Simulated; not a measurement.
## How far to go with shifted k-point meshes: FeSi (R3, 8 atoms in the cell)

```
FeSi
1.0
    4.46755     0.00000     0.00000
    0.00000     4.46755     0.00000
    0.00000     0.00000     4.46755
Fe Si
4 4
Cartesian
  3.85550   2.84583   1.62172
  1.62172   3.85550   2.84583
  0.64092   0.64092   0.64092
  2.84583   1.62172   3.85550
  0.70141   1.53237   2.93518
  2.93518   0.70141   1.53237
  3.76614   3.76614   3.76614
  1.53237   2.93518   0.70141
```

Method of the run: PBE (plane waves, PAW).

Base settings: basis.ecutwfc = 30.9 Ry; kpoints.mp_grid.grid = 6 6 6; hamiltonian.xc = pbe; hamiltonian.pseudopotentials = {kind: paw} (the program's default PAW files); scf.occupations.method = fermi_dirac; scf.occupations.width = 0.0037 Ry.

In this ladder: kpoints.mp_grid.shift = 0.5 0.5 0.5.

Only quantities that move along the ladder and can be compared are tabulated.

The count of work is k-points × plane waves × bands × iterations; it is no time. Core times come from one kind of shared machine, to one figure; runs under 30 s give none.

The starting cell has typed, rounded lattice constants, without a prior relaxation at this level. Its lattice was rescaled by up to half a per cent. One atom was moved a little off its site on purpose. Spin polarisation is off. In the base run, with a pressure of about -3 GPa the cell is away from its equilibrium volume at this level. The program's pressure includes its estimate of the finite-basis (Pulay) stress.

Steps (kpoints.mp_grid.grid): 2 2 2; 3 3 3; 4 4 4; 5 5 5; 6 6 6; 7 7 7; 8 8 8; 9 9 9; 10 10 10; 11 11 11; 12 12 12; 13 13 13; 14 14 14; 16 16 16.

Question: What is the coarsest kpoints.mp_grid.grid that holds the pressure within 0.1 GPa of the last step, with all finer ones?

Answer: 3 3 3, at 0.0087 of the last step's count of work; the step before is off by 0.36 GPa.

Question: What is the coarsest kpoints.mp_grid.grid that holds the free energy within 0.5 meV/atom of the last step, with all finer ones?

Answer: 5 5 5, at 0.033 of the last step's count of work; the step before is off by 0.54 meV/atom.

Question: What is the coarsest kpoints.mp_grid.grid that holds the forces within 0.02 eV/Å of the last step, with all finer ones?

Answer: 3 3 3, at 0.0087 of the last step's count of work; the step before is off by 0.046 eV/Å.

| kpoints.mp_grid.grid | free energy less the last step's (meV/atom) | pressure (GPa) | largest difference of a force vector from the last step's (eV/Å) | count of work / last | core time / last (rough) |
|---|---|---|---|---|---|
| 2 2 2 | 3.60 | -3.86 | 0.046 | 0.0029 | – |
| 3 3 3 | 3.97 | -3.52 | 0.008 | 0.0087 | – |
| 4 4 4 | 0.54 | -3.48 | 0.002 | 0.017 | – |
| 5 5 5 | -0.03 | -3.49 | 0.002 | 0.033 | – |
| 6 6 6 | -0.04 | -3.50 | 0.001 | 0.055 | – |
| 7 7 7 | -0.02 | -3.50 | 0.000 | 0.087 | – |
| 8 8 8 | 0.00 | -3.50 | 0.000 | 0.13 | 0.2 |
| 9 9 9 | 0.00 | -3.50 | 0.000 | 0.18 | 0.1 |
| 10 10 10 | 0.00 | -3.50 | 0.000 | 0.25 | 0.2 |
| 11 11 11 | 0.00 | -3.50 | 0.000 | 0.33 | 0.4 |
| 12 12 12 | 0.00 | -3.50 | 0.000 | 0.42 | 0.5 |
| 13 13 13 | 0.00 | -3.50 | 0.000 | 0.54 | 0.4 |
| 14 14 14 | 0.00 | -3.50 | 0.000 | 0.67 | 0.6 |
| 16 16 16 | 0.00 | -3.50 | 0.000 | 1.0 | 1 |

Two neighbours can agree and both be off: 2 2 2 and 3 3 3 differ by 0.36 meV/atom in the free energy, yet lie about 4.0 meV/atom from the last step.

Keys are those of the program.
